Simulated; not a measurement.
```yaml
crystal:
  lattice:
    - [3.37198, 0.00000, 0.00000]
    - [-1.68599, 2.92022, 0.00000]
    - [0.00000, 0.00000, 38.74000]
  atoms:
    - { symbol: S, position: [0.66667, 0.33333, 0.22722] }
    - { symbol: Ti, position: [0.00000, 0.00000, 0.26427] }
    - { symbol: S, position: [0.33333, 0.66667, 0.30088] }
    - { symbol: S, position: [0.33333, 0.66667, 0.38474] }
    - { symbol: Ti, position: [0.00000, 0.00000, 0.42150] }
    - { symbol: S, position: [0.66667, 0.33333, 0.45821] }
    - { symbol: S, position: [0.66667, 0.33333, 0.54179] }
    - { symbol: Ti, position: [0.00000, 0.00000, 0.57850] }
    - { symbol: S, position: [0.33333, 0.66667, 0.61526] }
    - { symbol: S, position: [0.33333, 0.66667, 0.69912] }
    - { symbol: Ti, position: [0.00000, 0.00000, 0.73573] }
    - { symbol: S, position: [0.66667, 0.33333, 0.77278] }
```

The numbers are results of PBE+D3(BJ) (plane waves to 420 eV, PAW), not measurements. No spin–orbit coupling; the runs are not spin-polarised. Its k-point mesh 15×15×1, Fermi–Dirac width 0.05 eV. A dipole correction is on.

Name the layers and their stacking, and give its main results.

4 layers of TiS2, started at antiparallel, no shift (TiS2 octahedral (1T); facing S atop S, which symmetry holds and which is mostly a maximum against sliding).
- step of the vacuum level across the stack (top less bottom): 0.00 eV
- work functions of the lower and upper faces: 5.88 and 5.88 eV
